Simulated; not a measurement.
# HfO2: pressure 50 GPa

Take HfO$_{2}$ (space group P2_1/c, No. 14; a = 5.1612 Å, b = 5.2118 Å, c = 5.3523 Å, α = γ = 90.00°, β = 99.66°) as the base.

Now apply this change: a hydrostatic pressure of 50 GPa.

All numbers come from PBE (PAW, no spin-orbit coupling). k-mesh 5×5×5 (Γ-centred); smearing 0.05 eV (Fermi–Dirac).

| quantity | base | changed | shift |
|---|---|---|---|
| volume per atom | 11.83 Å³ | 9.30 Å³ | -2.53 Å³ |
| density | 9.85 g/cm³ | 12.53 g/cm³ | +2.68 g/cm³ |
| space group | P2_1/c (No. 14) | Pbcm (No. 57) | – |
| enthalpy H = E + PV relative to the base's energy | – | +3.23 eV/atom | – |
| band gap | 4.04 eV | 3.52 eV | -0.52 eV |
| gap character | – | direct at X | – |

With Hf present, leaving out spin-orbit coupling can change the band edges. Load acts through the strain it causes; cell and atoms are relaxed under it. No phonon test of stability was made. Competing high-pressure phases were not computed. Along this pressure series the structure jumps between pressure 30 GPa and pressure 50 GPa; cells beyond that are another form of it. k-point labels follow each cell's own Brillouin zone.
